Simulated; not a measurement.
H on the 1x1 (0001) surface of hcp Ti, one in a 2x1 cell, started at the site 'hollow Ti-Ti-Ti over Ti at depth 2.2 Å'

All values below come from PBE (plane waves to 420 eV, PAW).

Model: slab of 8 Ti atoms in four layers plus the H, 6.8 Å thick at the start under the adsorbate (thin: gaps and levels are the slab's own), 6x12x1 mesh, Fermi-Dirac 0.1 eV, dipole correction, 4 atoms held, the rest relaxed; symmetry of the start imposed; no spin, no spin-orbit, no U, no dispersion correction. At the end it is bonded to 3 Ti. In PBE it is, or lies within 0.03 eV of, the lowest of the starts that converged.

The adsorption energy against ½ H2(g) comes out as -1.12 eV and the work function of the top face is 4.30 eV. The change of the work function comes out as -0.098 eV. The change of the step from the bottom to the top vacuum level, against the clean slab is -0.088 eV and the energy released by relaxation comes out as 0.045 eV. The height of the binding atom over the mean of the host atoms within 0.3 Å of the top one is 1.067 Å and the nearest host atoms of the binding atom are three Ti at 1.97 Å. The largest move of a host atom is 0.08 Å and the cost is about 2.4 core-minutes (a rough figure).

A negative adsorption energy means that the adsorbate is more stable on the surface than in its reference.
